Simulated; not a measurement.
**What uniaxial strain ε_zz = +2.50 % does to MgTe**

The parent structure is MgTe in the zinc blende structure (space group F-43m, No. 216; a = 6.509 Å). Axes: x, y, z lie along the cube axes.

Now apply this change: uniaxial strain ε_zz = +2.50 %, all other strain components held at zero, atoms relaxed at fixed cell.

The values are results of DFT with PBE, PAW potentials and a 420 eV plane-wave cutoff, no spin-orbit coupling, not measurements. Settings: 9×9×9 k-points, 0.05 eV Fermi–Dirac smearing.

The volume per atom grows by 0.86 Å³ to 35.34 Å³ and the space group changes from F-43m (No. 216) to I-4m2 (No. 119). The shortest interatomic distance rises by 0.0237 Å, from 2.819 Å to 2.842 Å and the energy increases by 3.0 meV/atom. The pressure (mean of the normal stresses, compression positive) drops by 0.80 GPa, from -0.01 GPa to -0.81 GPa and the band gap drops by 0.13 eV (2.33 eV → 2.20 eV). The gap character stays direct at Γ and the electron mass is still 0.17 mₑ (at Γ). The valence-band top at Γ (three highest levels, from the VBM) changes from 0.00, 0.00, 0.00 eV to 0.00, 0.00, -0.07 eV and the valley order (the lowest conduction-band minima on the path, energy above the VBM, named in the base's zone) goes from Γ 2.33 eV; X along ⟨100⟩ 2.88 eV; L along ⟨111⟩ 3.17 eV to Γ 2.20 eV; X along [010] 2.87 eV; X along [001] 2.93 eV; L along [111] 3.08 eV. The stress (xx, yy, zz, yz, xz, xy; compression positive) amounts to (-0.67, -0.67, -1.09, 0.00, 0.00, 0.00) GPa.

Spin-orbit coupling, missing from the scalar runs, can matter with Te. Masses are band curvatures over ±0.01 Å⁻¹ around the edge. Stability against distortions was not tested. Labels are those of the standard path for the cell's own space group.
